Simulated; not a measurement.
A relaxation of cell and atoms of Zr2HC (P3m1, 4 atoms in the cell) with the program.

Level of theory: PBEsol, PAW files made with PBE (plane waves).

```yaml
crystal:
  lattice:
    - [3.34191, 0.00000, 0.00000]
    - [-1.67095, 2.89418, 0.00000]
    - [0.00000, 0.00000, 5.46510]
  atoms:
    - { symbol: Zr, position: [0.00000, 0.00000, 0.76577] }
    - { symbol: Zr, position: [0.33333, 0.66667, 0.23473] }
    - { symbol: H, position: [0.00000, 0.00000, 0.38768] }
    - { symbol: C, position: [0.66667, 0.33333, 0.99582] }
```

Reference input (self-consistent single point, DFT, PBEsol, plane waves, PAW files made with PBE): basis.ecutwfc = 30.9 Ry; kpoints.mp_grid.grid = 13 13 7; hamiltonian.xc = pbesol; hamiltonian.pseudopotentials = {kind: paw} (the program's default PAW files); scf.occupations.method = fermi_dirac; scf.occupations.width = 0.0073 Ry. This run's input differs from it in these lines:

```diff
@@ -20,2 +20,4 @@
   occupations: { method: fermi_dirac, width: 0.0073 Ry }
+relax:
+  cell: {}
 output:
```

Log, with long lists cut:

```
   [... SCF lines of the steps left out ...]
relax step   1: F+E_penalty+E_count = -8522.80964840 eV  Δ(F+E_penalty+E_count) = +0.000e0 eV  max|allowed force component| = 2.574e-1 eV/Å  Δτ_max = 0.0000 Å  P = -3.864 GPa  Ω = 52.859 Å³  (8 SCF iters, dr2 threshold 1.00e-7 eV, accepted)
relax step   2: F+E_penalty+E_count = -8522.79803954 eV  Δ(F+E_penalty+E_count) = +1.161e-2 eV  max|allowed force component| = 7.042e-2 eV/Å  Δτ_max = 0.0098 Å  P = +5.452 GPa  Ω = 50.096 Å³  energy of the carried Pulay correction = +1.509e-3 eV  (6 [...]
   [... lines left out ...]
relax step   6: F+E_penalty+E_count = -8522.82519955 eV  Δ(F+E_penalty+E_count) = -7.143e-6 eV  max|allowed force component| = 5.142e-4 eV/Å  Δτ_max = 0.0009 Å  P = -0.000 GPa  Ω = 51.750 Å³  energy of the carried Pulay correction = +5.962e-4 eV  (4 [...]
relax step   7: F+E_penalty+E_count = -8522.82464410 eV  Δ(F+E_penalty+E_count) = +5.555e-4 eV  max|allowed force component| = 5.648e-4 eV/Å  Δτ_max = 0.0000 Å  P = -0.013 GPa  Ω = 51.750 Å³  stress off target by 1.32e-2 GPa  SCF on the basis [...]
basis re-selected at this cell: Δ(F+E_penalty+E_count) = +5.555e-4 eV, ΔP = -0.012 GPa vs the last step
the relaxation is at rest under the 6 symmetry operations that the run kept from its start: a minimum is not shown …
Stability not checked: this state was not tested for a lower state beside it, because too few of the mixer's solves of this state at the end of the SCF gave a …
Free energy (F): -8522.824644 eV
Internal energy: -8522.740545 eV  (E = F + TS)
   [... lines left out ...]
Fermi energy:    13.667210 eV
  cell:  # Å, volume = 51.7498 Å³
   [... lines left out ...]
  atoms:
    - { symbol: Zr, position: [1.6318477883972062e-19, 4.6624222525623953e-20, 0.766437190570157] }
    - { symbol: Zr, position: [0.3333333333333333, 0.6666666666666666, 0.2337182034495125] }
    - { symbol: H, position: [2.4233805712646792e-19, 6.923944489328644e-20, 0.3886708134058492] }
    - { symbol: C, position: [0.6666666666666666, 0.3333333333333333, 0.9951737925744814] }
```

The run converged. 

Summary of the result:
| Item | Value |
|---|---|
| Free energy E − TS (on the zero of these files) | -8522.8246 eV |
| Fermi level (on the code's own zero) | 13.67 eV |
| Pressure | -0.01 GPa |
| Final cell | a = b = 3.3186 Å, c = 5.4260 Å, α = β = 90.00°, γ = 120.00° |
| Final volume per atom | 12.94 Å³ |
| Relaxation steps | 7 |

The starting cell comes from a database of computed structures (which also holds hypothetical and non-ambient phases and stackings), without a prior relaxation at this level. The relaxation keeps the symmetry of its start, so its end need not be a minimum. The program's pressure includes its estimate of the finite-basis (Pulay) stress.

Cost on one core of a shared machine: roughly 70 s.

Keys are those of the program.
